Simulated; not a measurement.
Al, response to strain

Base system: Al in the fcc (Cu type) structure (space group Fm-3m, No. 225; a = 4.0143 Å). Axes: x, y, z lie along the cube axes.

Strains are applied to the cell and any free atomic positions relax; under biaxial strain the out-of-plane vector relaxes too.

Levels (PAW): PBEsol (420 eV, no spin-orbit coupling); r2SCAN (500 eV, no spin-orbit coupling).

Pressures by level, all at the geometries relaxed with PBEsol:

```tsv
case	PBEsol	r2SCAN
base	0.0 GPa	-1.5 GPa
biaxial strain −1.18 %, plane normal [001], relaxed out of plane	0.9 GPa	___
biaxial strain +2.32 %, plane normal [001], relaxed out of plane	-1.5 GPa	-3.0 GPa
biaxial strain +2.80 %, plane normal [001], relaxed out of plane	-1.9 GPa	-3.4 GPa
biaxial strain +3.64 %, plane normal [001], relaxed out of plane	-2.1 GPa	___
uniaxial strain ε_yy = −1.51 %	1.3 GPa	___
```

Question: What belongs in the blanks?

Answer: 
- biaxial strain −1.18 %, plane normal [001], relaxed out of plane, r2SCAN: -0.5 GPa
- biaxial strain +3.64 %, plane normal [001], relaxed out of plane, r2SCAN: -3.6 GPa
- uniaxial strain ε_yy = −1.51 %, r2SCAN: -0.1 GPa

Single points use the geometry relaxed with PBEsol. Their cutoffs differ, which shifts pressures a little. Without a gap, meshes like the base's 20×20×20 leave anisotropic stresses uncertain by several tenths of a GPa, and small strain energies with them. No phonon test of stability was made.
